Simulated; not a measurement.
Band offset of BeTe/MgSe (001) on MgSe by the potential line-up, from a (001) superlattice of 6 double layers of BeTe and 6 of MgSe (both in the zinc blende type), in-plane lattice that of MgSe, to which BeTe is strongly stretched (its bulk edges below are those of BeTe strained in the same way, not of free BeTe); the last plane of MgSe is replaced by that of BeTe, so both interfaces are alike; the cell holds Be6Te7Mg6Se5 (MgSe held in this type, which need not be the stable form). Offsets are the edge of MgSe less that of BeTe.

Levels used, each named beside its values: PBE (plane waves to 420 eV, PAW); HSE06 (plane waves to 420 eV, PAW). Geometries and values that name no level are of the first. Scalar-relativistic, without spin–orbit coupling; with elements this heavy it can move edges by tenths of an eV. Its k-point mesh 6×6×1, Fermi–Dirac width 0.01 eV. HSE06 ran on meshes of its own (5×5×4); its edges and gaps are taken over the mesh and over extra points off it, mostly where PBE has its edges.

| quantity (eV) | BeTe | MgSe |
|---|---|---|
| valence edge over the bulk's mean potential (HSE06) | 0.338 | -0.403 |
| conduction edge over the same (HSE06) | 2.508 | 3.103 |

In the superlattice the mean electrostatic potential energy in MgSe lies -1.109 eV against that in BeTe (PBE).

Task: Work out the offsets and the type of alignment.

Result: Valence: -0.403 − (0.338) + (-1.109) = -1.850 eV. Conduction: 3.103 − (2.508) + (-1.109) = -0.514 eV. The junction is type II (staggered).
